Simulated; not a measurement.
A set of related cells and their size of the site moment on V.

Cell A: SrVHO2 (P4/mmm), 5 atoms in the cell; this is a structure built by hand that this text hasn't matched to a measured one; metallic (partly filled levels) with PBE; spin state with PBE: net moment 1.9 μB a cell, k-point mesh 10×8×8 on the run's own vectors.
```yaml
crystal:
  lattice:
    - [0.00000, 0.00000, 3.70605]
    - [3.94144, 0.00000, 0.00000]
    - [0.00000, 3.94144, 0.00000]
  atoms:
    - { symbol: Sr, position: [0.50000, 0.50000, 0.50000] }
    - { symbol: V, position: [0.00000, 0.00000, 0.00000] }
    - { symbol: O, position: [0.00000, 0.50000, 0.00000] }
    - { symbol: O, position: [0.00000, 0.00000, 0.50000] }
    - { symbol: H, position: [0.50000, 0.00000, 0.00000] }
```

Cell B: SrVHO2 (P4/mmm), 10 atoms in the cell; this is a structure built by hand that this text hasn't matched to a measured one; metallic (partly filled levels) with PBE; spin state with PBE: moments up on 1 and down on 1 atoms, net moment 0.0 μB a cell, k-point mesh 8×8×8 on the run's own vectors.
```
CELL_PARAMETERS angstrom
      2.77891     2.77891    -3.68394
     -2.77891     2.77891     3.68394
      2.77891    -2.77891     3.68394
ATOMIC_POSITIONS crystal
  Sr 0.50000 0.75000 0.25000
  V  0.00000 0.00000 0.00000
  O  0.50000 0.25000 0.25000
  O  0.00000 0.25000 0.75000
  H  0.00000 0.25000 0.25000
  Sr 0.50000 0.25000 0.75000
  V  0.00000 0.50000 0.50000
  O  0.50000 0.75000 0.75000
  O  0.00000 0.75000 0.25000
  H  0.00000 0.75000 0.75000
```
Directions of the spins with PBE, in the order of the atoms (0 for none): 0 + 0 0 0 0 - 0 0 0.

Plane-wave PAW calculations with the program, its PAW set soft_1, cutoff 420 eV, 500 eV for r2SCAN. The structures are at rest with PBE; other levels are single points on them. Neutral cells; Fermi-Dirac smearing of at most 0.05 eV in the solids, energies taken to zero width. The lattices are those relaxed with PBE, so at other levels the solids can be strained, which adds to the spread. No structure search was made; lower ones may exist. The d electrons get no Hubbard U. No search over spin orders was made beyond those shown. A dispersion term ran beside these levels; it doesn't touch the electrons. Spin density integrated in a sphere around each atom; mean over the atoms, with the range where they differ.

Values (μB):

```csv
system,PBE,r2SCAN
A,1.28,1.38
B,1.04,1.27
```

With PBE the value of A exceeds that of B by 0.24 μB. With r2SCAN the value of A exceeds that of B by 0.11 μB.
